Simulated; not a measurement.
**Worked sum: formation energy of Ti2C3 (Fm-3) from the elements**

We look at the formation energy of Ti2C3 (Fm-3) from the elements. Reaction: 3 C (graphite) + 2 Ti (hcp) → Ti2C3 (Fm-3). Negative: the products are lower in energy. The value is per atom of the solid.

Ti2C3 (Fm-3), 20 atoms in the cell; this is a structure built by hand that this text hasn't matched to a measured one; spin state with PBE: run without spin. Conventional cell: a = b = c = 10.358 Å, α = β = γ = 90.00°.

Setting: static, neutral cells (PAW) whose structures rest at the PBE+D3(BJ) level. The program runs with its PAW set soft_1. Other levels take these structures. The lattices are those relaxed with PBE+D3(BJ), so at other levels the solids can be strained, which adds to the spread. Larger cells are relaxed from a start prepared with the learned potential CHGNet, on a coarser mesh till forces fall under 0.03 eV/Å, which some starts already meet. A dispersion term (D3(BJ), or D4 for r2SCAN) was computed beside these levels and is taken off wherever the name lacks it. Space groups of crystals are read within 0.01 Å.

Total energies of the cells in eV, at zero smearing width. They compare only within one column; the weights balance every element.

| cell | atoms | weight | r2SCAN | LDA |
|---|---|---|---|---|
| Ti2C3 (Fm-3) | 20 | +1 | -23041.32638 | -22502.16376 |
| C (graphite) | 4 | −3 | -1006.65673 | -971.92984 |
| Ti (hcp) | 2 | −4 | -5008.71550 | -4900.60721 |

r2SCAN: (-23041.32638) − 3 × (-1006.65673) − 4 × (-5008.71550) = 13.506 eV; dividing by 20 atoms gives 0.68 eV/atom.

LDA: (-22502.16376) − 3 × (-971.92984) − 4 × (-4900.60721) = 16.055 eV; dividing by 20 atoms gives 0.80 eV/atom.

What follows from the r2SCAN value: A formula unit of Ti2C3 has 5 atoms, so it forms with 0.6753 × 5 = 3.377 eV, or 325.8 kJ/mol at 96.485 kJ/mol per eV.
